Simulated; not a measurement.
A calculation on L1₀ (CuAu-type) CoPt returned lattice constant a 2.658 Å, lattice parameter c 3.665 Å, magnetic moment on Co 1.87 μB.

For reference: lattice constant a 2.694 Å (measured, temperature not stated, no zero-point or thermal correction, P4/mmm two-atom cell, a_fct/√2; as tabulated in Karoui et al. (2013), arXiv:1204.5845); lattice parameter c 3.707 Å (measured, temperature not stated, not corrected to a static lattice; as tabulated in Karoui et al. (2013), arXiv:1204.5845).

Question: Which level of theory produced these numbers?
A. PBEsol
B. PBE-D4
C. PBE

Answer: A, PBEsol

The others give: PBE 2.694 Å, 3.728 Å, 1.95 μB; PBE-D4 2.675 Å, 3.681 Å, 1.90 μB.

Unless a cell is named, each level is at its own relaxed cell (PBE 13.52, PBE-D4 13.17, PBEsol 12.95 Å³/atom).

Spin-polarised runs: PBE (parallel moments), PBE-D4 (parallel moments), PBEsol (parallel moments).

The program's density-functional and Hartree–Fock values are scalar-relativistic unless marked +SOC, with PAW data made under PBE.
